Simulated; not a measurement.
Take ZnSe in the zinc blende structure (space group F-43m, No. 216; a = 5.733 Å) as the base. Axes: x, y, z lie along the cube axes.

Levels (PAW): PBE (420 eV, spin-orbit coupling left out); r2SCAN (500 eV, without spin-orbit coupling).

Its gap is 1.15 eV with PBE and 1.72 eV with r2SCAN.

The change: strain tensor (xx, yy, zz, yz, xz, xy) = (+2.05, +0.00, −1.35, −0.42, +0.23, +0.59) %; the atoms relax in the strained cell.

With PBE the gap becomes 1.05 eV.

Problem. If the r2SCAN correction stayed the same, what would the r2SCAN gap be, and what does the r2SCAN run give?

Solution. A rigid correction of +0.57 eV gives 1.62 eV. The r2SCAN run gives 1.61 eV, so the two effects roughly add.

Single points use the geometry relaxed with PBE. Stability against distortions was not tested.
